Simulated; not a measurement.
## What uniaxial stress, 1 GPa compression along z does to TiSi2

The reference is TiSi$_{2}$ (space group Cmcm, No. 63; a = 3.5266 Å, b = 13.5168 Å, c = 3.5652 Å). Axes: x, y, z lie along a, b, c of the conventional cell.

The change: uniaxial stress, 1 GPa compression along z, with the cell and atoms free to relax against it.

Computed with an electronic-structure code, r2SCAN, PAW, cutoff 500 eV, spin-orbit coupling left out. k-mesh 14×14×13 (Γ-centred); smearing 0.05 eV (Fermi–Dirac).

```json
[
 {"quantity": "volume per atom", "base": "14.16 Å³", "changed": "14.14 Å³", "shift": "-0.02 Å³"},
 {"quantity": "space group", "base": "Cmcm (No. 63)", "changed": "Cmcm (No. 63)", "shift": "–"},
 {"quantity": "shortest interatomic distance", "base": "238.0 pm", "changed": "237.7 pm", "shift": "-0.3 pm"},
 {"quantity": "energy relative to the base (free energy F)", "base": "0 meV/atom", "changed": "+0.2 meV/atom", "shift": "+0.2 meV/atom"},
 {"quantity": "band gap", "base": "zero", "changed": "zero", "shift": "–"},
 {"quantity": "strain response (xx, yy, zz) (rough)", "base": "–", "changed": "(+0.11, +0.07, −0.35) %", "shift": "–"}
]
```

Final structure:

```yaml
crystal:
  lattice:
    - [1.76527, -6.76334, 0.00000]
    - [1.76527, 6.76334, 0.00000]
    - [0.00000, 0.00000, 3.55261]
  atoms:
    - { symbol: Si, position: [0.94160, 0.05840, 0.75000] }
    - { symbol: Si, position: [0.05840, 0.94160, 0.25000] }
    - { symbol: Si, position: [0.25018, 0.74982, 0.75000] }
    - { symbol: Si, position: [0.74982, 0.25018, 0.25000] }
    - { symbol: Ti, position: [0.60323, 0.39677, 0.75000] }
    - { symbol: Ti, position: [0.39677, 0.60323, 0.25000] }
```

Cost of the whole job for the changed cell (relaxation, final SCF and bands): roughly 7 core-minutes.

Without a gap, meshes like the base's 14×14×13 leave anisotropic stresses uncertain by several tenths of a GPa, and small strain energies with them. Beyond what the load breaks, stability against distortions was not tested. The final runs are not spin-polarised.
